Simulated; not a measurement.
Terminations of the (110) surface of bcc Nb, measured from the surface 'clean 1x1'. Atoms come from or go to: Cu: fcc Cu, Ga: alpha gallium, Mn: fcc-type Mn, layered antiferromagnet, Nb: bcc Nb, Os: hcp Os, Re: hcp Re, Ru: hcp Ru, Sn: beta tin, Zn: hcp Zn, Zr: hcp Zr. ΔE is the energy of forming the row's surface from that one (negative: more stable at these reservoirs); the vacuum level's shift is aligned on the shared bottom. No zero-point or thermal terms. These are constructed structures in small cells; real faces may alloy, dewet or reconstruct in larger ones, and not all known structures of the face are among them. Slabs of six planes, seven with an added layer, Fermi-Dirac smearing of 0.1 eV. Bottom of the slabs: a bare face, its two planes held. Relaxed from the named starts with such symmetry as they have, on meshes of like density; energies extrapolated to zero smearing; no spin-orbit coupling, no U. Spin-polarised runs, if any, are marked in brackets, and their order is one that fits the cell; the others ran without spin. A dash marks a value that is undefined for that row (no clear gap, or no work function of a gapped slab) or was not read reliably on its mesh.

Method: PBE (plane waves to 420 eV, PAW).

| surface | atoms added per 1x1 | ΔE per 1x1 (eV) | shift of the vacuum level (eV) | work function (eV) |
|---|---|---|---|---|
| a layer of Ru in place of the second plane | -1 Nb, +1 Ru | -0.03 | -0.10 | 4.40 |
| a layer of Mn in place of the second plane (the top Nb plane sinks by 0.6 Å from its start) [spin, 0.6 μB a cell] | +1 Mn, -1 Nb | 0.26 | -0.05 | 4.45 |
| a pseudomorphic layer of Os in the host's stacking | +1 Os | 0.37 | 0.10 | 4.59 |
| a pseudomorphic layer of Cu in the host's stacking | +1 Cu | -0.13 | -0.61 | 3.88 |
| a pseudomorphic layer of Zn in the host's stacking | +1 Zn | (withheld) | -0.14 | 4.35 |
| a layer of Sn in place of the third plane | -1 Nb, +1 Sn | 0.25 | 0.07 | 4.54 |
| a cell of two sites (a+b, b-a) surface alloy, Ga on one Nb site of the top plane | +0.5 Ga, -0.5 Nb | -0.54 | -0.23 | 4.25 |
| a layer of Re in place of the second plane | -1 Nb, +1 Re | (withheld) | -0.09 | 4.42 |
| a layer of Re in place of the third plane | -1 Nb, +1 Re | -0.38 | 0.02 | 4.50 |
| a pseudomorphic layer of Mn in the host's stacking [spin, 3.3 μB a cell] | +1 Mn | 0.25 | -0.91 | 3.58 |
| a pseudomorphic layer of Zr in the host's stacking | +1 Zr | -0.09 | -0.19 | 4.30 |
| a layer of Os in place of the second plane | -1 Nb, +1 Os | (withheld) | -0.13 | 4.37 |

**Question.** Complete the blanks.

**Answer.** 
- a pseudomorphic layer of Zn in the host's stacking, ΔE per 1x1 (eV): -0.51
- a layer of Re in place of the second plane, ΔE per 1x1 (eV): -0.18
- a layer of Os in place of the second plane, ΔE per 1x1 (eV): 0.10
